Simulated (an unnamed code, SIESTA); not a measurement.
# Code comparison for LaAu (Pnma, 8 atoms in the cell)

Self-consistent single point.

```yaml
crystal:
  lattice:
    - [7.65052, 0.00000, 0.00000]
    - [0.00000, 4.89360, 0.00000]
    - [0.00000, 0.00000, 5.88454]
  atoms:
    - { symbol: La, position: [0.18783, 0.25000, 0.64701] }
    - { symbol: La, position: [0.81217, 0.75000, 0.35299] }
    - { symbol: La, position: [0.31217, 0.75000, 0.14701] }
    - { symbol: La, position: [0.68783, 0.25000, 0.85299] }
    - { symbol: Au, position: [0.03993, 0.25000, 0.15131] }
    - { symbol: Au, position: [0.96007, 0.75000, 0.84869] }
    - { symbol: Au, position: [0.46007, 0.75000, 0.65131] }
    - { symbol: Au, position: [0.53993, 0.25000, 0.34869] }
```

Shared settings, as the unnamed code writes them: kpoints.mp_grid.grid = 2 2 2; scf.occupations.method = fermi_dirac; scf.occupations.width = 0.05 eV. Potentials and cutoffs stand in the table.

```json
[
 {"code": "SIESTA", "model": "GGA PBEsol, numerical atomic orbitals DZP, PseudoDojo PBEsol standard norm-conserving potentials (rewritten from UPF to PSML)", "pressure (GPa)": "-2.36", "largest force (eV/Å)": "0.121", "cutoff": "grid 300 Ry"},
 {"code": "unnamed code", "model": "PBEsol, PAW files made with PBE", "pressure (GPa)": "-2.94", "largest force (eV/Å)": "0.094", "cutoff": "default"}
]
```

Size of the force on each atom (eV/Å): Sizes of forces hide their directions.

```
code      La1    La2    La3    La4    Au5    Au6    Au7    Au8
------  -----  -----  -----  -----  -----  -----  -----  -----
SIESTA  0.091  0.091  0.091  0.091  0.121  0.121  0.121  0.121
unnamed  0.094  0.094  0.094  0.094  0.045  0.045  0.045  0.045
```

On the unnamed code's run: spin-orbit coupling is off.

The spread over the programs that give each value: pressure within 0.58 GPa; largest force within 0.03 eV/Å, though it sits on Au in SIESTA and on La in the unnamed code.

SIESTA uses small atom-centred bases, whose incompleteness enters pressures, forces and empty levels differently from a plane-wave cutoff. The unnamed code's pressure is given at a fixed set of plane waves, as the other plane-wave codes print theirs.

On the base mesh (2 3 3) the same programs gave: the unnamed code pressure -2.83 GPa, largest force 0.167 eV/Å; SIESTA pressure -2.32 GPa, largest force 0.178 eV/Å. The forces thus change more with the mesh than the largest force does between the codes, and those on the 2 2 2 mesh aren't converged in k-points.

The starting cell comes from a database of computed structures (which also holds hypothetical and non-ambient phases and stackings), without a prior relaxation at this level.

Left out of this page: CP2K (on another mesh); Elk (not drawn, or without a comparable value).

Keys are those of the unnamed code.
